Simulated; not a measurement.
Unnamed-code run on NaSn2Pd3 (P6mm, 6 atoms in the cell): self-consistent single point.

Method of the run: LDA (PW92), PAW files made with PBE (plane waves; the unnamed code).

```xyz
6
Lattice="5.8883 0.0000 0.0000 -2.9441 5.0994 0.0000 0.0000 0.0000 4.3490" Properties=species:S:1:pos:R:3 pbc="T T T"
Na     0.0000     0.0000     0.8377
Sn     2.9441     1.6998     2.1577
Sn     0.0000     3.3996     2.1577
Pd    -1.4721     2.5497     4.3273
Pd     2.9441     0.0000     4.3273
Pd     1.4721     2.5497     4.3273
```

Reference input (self-consistent single point, DFT, PBEsol, plane waves, PAW files made with PBE): basis.ecutwfc = 420 eV; kpoints.mp_grid.grid = 5 5 5; hamiltonian.xc = pbesol; hamiltonian.pseudopotentials = {kind: paw} (the program's default PAW files); scf.occupations.method = gaussian; scf.occupations.width = 0.05 eV. This run's input differs from it in these lines:

Unnamed-code input:
```diff
@@ -18,3 +18,3 @@
 hamiltonian:
-  xc: pbesol
+  xc: lda
   pseudopotentials: { paw: { folder: ./paw }, kind: paw }
```

Output, abridged:

```
SCF iter   1: F=—  HF=-33775.292112 eV  |F-HF|=—  |Δ(HF+E_count)|=         —  Δρ=2.01e-1  dr2=8.11e1  ethr=3.10e-3  ⟨swp⟩=6.8  Hψ=3194  notcnv=0  defer=3
all-band conjugate gradients solve this SCF's bands
preconditioner: auto → LDOS
SCF iter   2: F=—  HF=-33771.107364 eV  |F-HF|=—  |Δ(HF+E_count)|=    4.18e0  Δρ=1.89e-1  dr2=3.39e1  ethr=3.10e-3  ⟨swp⟩=4.0  Hψ=2161  notcnv=0  defer=61
   [... lines left out ...]
SCF iter   6: F=—  HF=-33762.221222 eV  |F-HF|=—  |Δ(HF+E_count)|=   1.97e-3  Δρ=4.65e-4  dr2=2.48e-4  ethr=6.02e-6  ⟨swp⟩=2.0  Hψ=1325  notcnv=0  defer=50
SCF iter   7: F=—  HF=-33762.221157 eV  |F-HF|=—  |Δ(HF+E_count)|=   6.46e-5  Δρ=1.39e-4  dr2=3.25e-5  ethr=2.73e-7  ⟨swp⟩=2.0  Hψ=1339  notcnv=0  defer=50
SCF iter   8: F=—  HF=-33762.221167 eV  |F-HF|=—  |Δ(HF+E_count)|=   9.84e-6  Δρ=2.43e-5  dr2=5.77e-7  ethr=3.57e-8  ⟨swp⟩=2.0  Hψ=1038  notcnv=0  defer=50
SCF iter   9: F=-33762.221167 eV  HF=-33762.221167 eV  |F-HF|=2.60e-8  |Δ(HF+E_count)|=   1.57e-8  Δρ=5.44e-6  dr2=3.26e-8  ethr=1.10e-10  ⟨swp⟩=12.3  Hψ=4241  notcnv=0
SCF 1 converged in 9 iterations: F = -33762.221167 eV  dr2 = 3.26e-8
Free energy (F): -33762.221167 eV
Internal energy: -33762.218651 eV  (E = F + TS)
E sigma→0 (E₀):  -33762.219909 eV
Entropy (-TS):   -0.002515 eV (-0.419 meV/atom)
Fermi energy:    11.172010 eV
--- Forces (eV/Å), atoms counted from 1 ---
  atom   1  Na     0.00000000    -0.00000000    -0.09762107
  atom   2  Sn     0.00000000    -0.00000000    -0.00082526
  atom   3  Sn     0.00000000     0.00000000    -0.00082526
  atom   4  Pd    -0.00000000     0.00000000     0.03307716
  atom   5  Pd     0.00000000     0.00000000     0.03307716
  atom   6  Pd     0.00000000     0.00000000     0.03307716
--- Stress (GPa, compression-positive) ---
       -8.287326      -0.000000       0.000000
        0.000000      -8.287326      -0.000000
        0.000000      -0.000000     -11.211913
  P = ⅓ Tr σ = -9.2622 GPa (-92.622 kbar)
  The stress holds the Pulay correction. Without it, at fixed plane waves, as pw.x and ABINIT print it: P = -9.2761 GPa
```

The run converged in 9 iterations. Against the reference run the pressure goes from -6.53 to -9.26 GPa and the largest force goes from 0.032 to 0.098 eV/Å.

The starting cell comes from a database of computed structures (which also holds hypothetical and non-ambient phases and stackings), without a prior relaxation at this level. Its lattice was rescaled by a random factor within 2.5 % of one. Spin polarisation is off. With a pressure of about -9 GPa the cell is away from its equilibrium volume at this level. The unnamed code's pressure includes its estimate of the finite-basis (Pulay) stress.
